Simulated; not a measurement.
Consider GaAs in the zinc blende structure (space group F-43m, No. 216).

```xyz
2
Lattice="0.0000 2.8728 2.8728 2.8728 0.0000 2.8728 2.8728 2.8728 0.0000" Properties=species:S:1:pos:R:3 pbc="T T T"
As     4.3092     4.3092     4.3092
Ga     0.0000     0.0000     0.0000
```

The other end (x = 1) is InAs in the zinc blende structure (space group F-43m, No. 216): 29.60 Å³/atom, gap zero.

The values are results of an electronic-structure code, PBE, PAW, cutoff 420 eV, no spin-orbit coupling, not measurements.

Before the change:

The band gap is 0.16 eV.

The change: In replaces 25.0 % of the Ga, ordered in a cell of 8 atoms (starting symmetry Pmm2) and fully relaxed.

Tabulated Pauling electronegativity and covalent radius: Ga 1.81, 1.22 Å; In 1.78, 1.42 Å.

Starting cell:

```yaml
crystal:
  lattice:
    - [0.00000, -2.93111, -2.93111]
    - [-5.86222, 0.00000, 0.00000]
    - [0.00000, 5.86222, -5.86222]
  atoms:
    - { symbol: As, position: [0.50000, 0.25000, 0.00000] }
    - { symbol: As, position: [0.00000, 0.75000, 0.75000] }
    - { symbol: As, position: [0.50000, 0.25000, 0.50000] }
    - { symbol: As, position: [0.00000, 0.75000, 0.25000] }
    - { symbol: In, position: [0.00000, 0.00000, 0.00000] }
    - { symbol: Ga, position: [0.50000, 0.50000, 0.75000] }
    - { symbol: Ga, position: [0.00000, 0.00000, 0.50000] }
    - { symbol: Ga, position: [0.50000, 0.50000, 0.25000] }
```

Task: Predict the new band gap.

Result: The band gap becomes zero (base: 0.16 eV).

Task: What does the calculation give for the mixing energy after the change?

Result: The mixing energy is +0.01 eV/atom (to 0.01 eV only: unlike meshes or grids).

Each cell is one ordered arrangement of few atoms, which overstates ordering effects compared with a random alloy. No phonon test of stability was made. The final runs are not spin-polarised. Gaps under 0.05 eV, about the width of the smearing, are given as zero. The zero or small gap of InGa3As4, GaAs and InAs can change with the level of theory.
